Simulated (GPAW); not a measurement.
A self-consistent single point of CrCuO2 (R-3m, 4 atoms in the cell) with GPAW.

Computed with PBE, GPAW PAW datasets PBE (gpaw-data 1.0.1) (plane waves; GPAW 25.7.0).

The change in words: lattice scaled by 0.98. Reference geometry:
```
CrCuO2
1.0
    1.50363     0.86812     5.66971
   -1.50363     0.86812     5.66971
    0.00000    -1.73624     5.66971
Cu Cr O
1 1 2
Cartesian
  0.00000   0.00000   0.00000
  0.00000   0.00000   8.50456
  0.00000   0.00000   1.81317
  0.00000   0.00000  15.19595
```
Moments meant for the start (each program seeds them in its own way; μB, in the order of the atoms Cu Cr O O): 0.0 3.0 0.0 0.0.

Reference input (self-consistent single point, DFT PBE, plane waves, GPAW PAW datasets PBE (gpaw-data 1.0.1)): spinpol = true; mode = pw; ecut = 900 eV; xc = PBE; kpts = 7 7 7; mesh shift (steps) = 0 0 0; occupations.name = methfessel-paxton; occupations.width = 0.2 eV; occupations.order = 0; nbands = -10; convergence.forces = 0.001 eV/Å; symmetry.symmorphic = false. This run's input differs from it in these lines:

```diff
@@ -5,5 +5,5 @@
 atoms = Atoms(['Cu', 'Cr', 'O', 'O'],
-              cell=[[1.503631, 0.868122, 5.669706],
-                    [-1.503631, 0.868122, 5.669706],
-                    [0.000000, -1.736244, 5.669706]],
+              cell=[[1.473558, 0.850760, 5.556312],
+                    [-1.473558, 0.850760, 5.556312],
+                    [0.000000, -1.701519, 5.556312]],
               scaled_positions=[[0.000000, 0.000000, 0.000000],
```

Output (repeated stretches shortened):

```
     iter     time        total  log10-change:         magmom
                         energy   eigst   dens  force
iter:   1 --:--:--   -39.693752                          +2.9833
iter:   2 --:--:--   -32.484314   -0.42  -0.88           +1.7651
iter:   3 --:--:--   -29.835726   -1.85  -1.01           +1.4705
iter:   4 --:--:--   -28.758953   -1.52  -1.18           +1.6952
iter:   5 --:--:--   -28.444237   -1.75  -1.33           +1.4581
   [... 3 lines left out ...]
iter:   9 --:--:--   -28.944651   -1.93  -1.89           +2.9818
iter:  10 --:--:--   -28.974888   -2.98  -2.12           +2.9956
   [... lines left out ...]
iter:  16 --:--:--   -28.917772c  -5.78  -3.50           +3.0000
iter:  17 --:--:--   -28.917751c  -5.70  -3.54           +3.0000
iter:  18 --:--:--   -28.917739c  -6.11  -3.57           +3.0000
iter:  19 --:--:--   -28.917741c  -6.14  -3.69           +3.0000
iter:  20 --:--:--   -28.917734c  -6.54  -3.76           +3.0000
iter:  21 --:--:--   -28.917735c  -7.20  -3.92           +3.0000
iter:  22 --:--:--   -28.917735c  -6.80  -3.95           +3.0000
iter:  23 --:--:--   -28.917735c  -7.98c -4.68c          +3.0000
iter:  24 --:--:--   -28.917735c  -8.62c -4.79c -3.53c   +3.0000
Converged after 24 iterations.

Dipole moment: (-0.000000, -0.000000, 0.000000) |e|*Ang

Total magnetic moment: (0.000000, 0.000000, 2.999997)
Local magnetic moments:
   0 Cu ( 0.000000,  0.000000,  0.028035)
   1 Cr ( 0.000000,  0.000000,  2.723549)
   2 O  ( 0.000000,  0.000000,  0.004227)
   3 O  ( 0.000000,  0.000000,  0.004227)

Energy contributions relative to reference atoms: (reference = -77685.533893)

Kinetic:        +10.952048
Potential:      -17.589123
External:        +0.000000
XC:             -23.087606
Entropy (-ST):   -0.000002
Local:           +0.806947
SIC:             +0.000000
--------------------------
Free energy:    -28.917736
Extrapolated:   -28.917735

Spin contamination: 0.026090 electrons
Showing only first 2 kpts
                      Up                     Down
   [... lines left out ...]
Fermi level: 7.87634
Gap: 1.100 eV
Direct gap: 1.408 eV
   [... lines left out ...]
Energy (eV): -28.917735

Forces in eV/Ang:
  0 Cu    0.00000    0.00000    0.00000
  1 Cr    0.00000    0.00000    0.00000
  2 O    -0.00000    0.00000    0.91143
  3 O    -0.00000   -0.00000   -0.91143

Stress tensor:
    -0.077689     0.000000    -0.000000
     0.000000    -0.077689     0.000000
    -0.000000     0.000000    -0.180845
Stress (GPa, Voigt): [-12.4472 -12.4472 -28.9745   0.      -0.       0.    ]
```

The run converged in 24 iterations. GPAW prints stress with tension positive. Against the reference run the free energy rises by 44.7 meV/atom, the largest force goes from 0.932 to 0.911 eV/Å and the size of the net moment stays at 0.75 μB/atom.

The starting cell was generated: these elements placed on a structure prototype, without a prior relaxation; it need not be a known phase or ordering of this composition. Its lattice was rescaled by a random factor within 2.5 % of one. For this run, on top of that: lattice scaled by 0.98. With one magnetic atom in the cell only a parallel order is possible. The log's line on a gap gives a spacing of levels on this mesh, which the program prints for metals too.

Cost on one core of a shared machine: roughly 8 min.
